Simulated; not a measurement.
The parent structure is CdI₂ in the CdI2 type structure (space group P-3m1, No. 164; a = 4.242 Å, c = 6.822 Å; layered, stacked along the Cartesian z axis). Axes: x lies along a and z along c of the hexagonal cell.

Calculations: PBE-D3(BJ), no spin-orbit coupling.

One thing is altered: every lattice vector is stretched by 2.00 %, atoms relaxed at fixed cell.

Predict the stress tensor and what it implies for the stiffness.

Stress of the strained cell less that of the base (GPa, compression positive):
```
  -1.13    0.00    0.00
   0.00   -1.13    0.00
   0.00    0.00   -0.55
```

Then B = −ΔP/(ΔV/V₀) with ΔV/V₀ = 0.0612 gives secant stiffness values (nonlinear terms included at this strain): B (at held cell shape, above the free-shape value) ≈ 15 GPa.

As a check, the harmonic strain energy −½ V₀ Δσ:ε is 6.2 meV/atom; the computed energy rise is 6.8 meV/atom.

Whether these cells are dynamically stable was not tested.
